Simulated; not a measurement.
MgTe (P6₃/mmc, No. 194, 4 atoms in the cell; start mp-1017510; a measured phase of this formula has another space group) was calculated with PBEsol+SOC (plane waves, PAW).

Settings: plane-wave cutoff 520 eV, 12×12×6 k mesh (along the axes of the cell as run), Fermi–Dirac smearing 0.01 eV, PAW data made under PBE.

Cell (relaxed with PBEsol):

Space group P6₃/mmc (No. 194); a = b = 4.1786 Å, c = 6.8160 Å, α = β = 90.00°, γ = 120.00°

| atom | site | symmetry | x | y | z |
|---|---|---|---|---|---|
| Mg | 2a | -3m. | 0.0000 | 0.0000 | 0.0000 |
| Te | 2c | -6m2 | 0.3333 | 0.6667 | 0.2500 |

### Question
What does this level give for the band gap and smallest direct gap on the k points sampled?

### Answer

- band gap: 0.59 eV (indirect)
- smallest direct gap on the k points sampled: 1.72 eV

A start named mp-… is a Materials Project structure, which need not be a measured phase.

The program is an electronic-structure code.
